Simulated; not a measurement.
YN under a change: tensor shear ε_xy = +0.57 %

Take YN in the rock salt structure (space group Fm-3m, No. 225; a = 4.820 Å) as the base. Axes: x, y, z lie along the cube axes.

Now apply this change: tensor shear ε_xy = +0.57 % (engineering shear γ = 0.0114); the atoms relax in the strained cell.

Method: LDA, no spin-orbit coupling. k-mesh 12×12×12 (Γ-centred); smearing 0.05 eV (Fermi–Dirac).

The volume per atom remains 14.00 Å³ and the space group becomes Immm (No. 71) (base: Fm-3m (No. 225)). The shortest interatomic distance is still 2.410 Å and the energy increases by 0.7 meV/atom. The band gap remains zero and the stress (xx, yy, zz, yz, xz, xy; compression positive) comes out as (0.0, 0.0, 0.0, 0.0, 0.0, -1.5) GPa (rough).

Final structure:

```
YN
1.0
    0.01374     2.40990     2.40990
    2.40990     0.01374     2.40990
    2.42364     2.42364     0.00000
Y N
1 1
Direct
  0.00000   0.00000   0.00000
  0.50000   0.50000   0.50000
```

A case with no gap was solved on a k-mesh chosen for an insulator, which is coarse for it. Without a gap, meshes like the base's 12×12×12 leave anisotropic stresses uncertain by several tenths of a GPa, and small strain energies with them. Whether these cells are dynamically stable was not tested. All final runs are without spin polarisation. Gaps under 0.05 eV, about the width of the smearing, are given as zero. A zero or small gap of YN can be the functional's error rather than a property of the material.
